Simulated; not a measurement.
Mg (hcp), prismatic {10-10} plane, cut in the gap of 1.85 Å, slip along 1/3<11-20>. One fault in a tilted periodic cell of 12 layers (16.609 Å high, held); atoms relax along the normal alone, which with the held height raises the peaks somewhat. Slip vector 3.196 Å long. k-points: Γ-centred 13×8×3 mesh; occupations: Fermi-Dirac, 0.10 eV; spin polarisation not allowed. Scalar-relativistic, no spin-orbit coupling.

Task: Give the shape of the fault-energy line (peak, inner minima, steepest slope) at the level PBE run with an electronic-structure code.

Result: 
- highest fault energy on the line = 218 mJ/m² at 0.50 of the slip
- inner minima (faults that can rest on this line) = none on the points computed
- steepest rise (ideal shear stress of rigid slip, from neighbouring points) = 2.1 GPa
- pressure of the held cell at the peak = 0.30 GPa
(fraction of slip, γ (mJ/m²)): (0.000, 0); (0.083, 21); (0.167, 72); (0.250, 129); (0.333, 176); (0.417, 207); (0.500, 218); (0.583, 210); (0.667, 181); (0.750, 134); (0.833, 76); (0.917, 23)
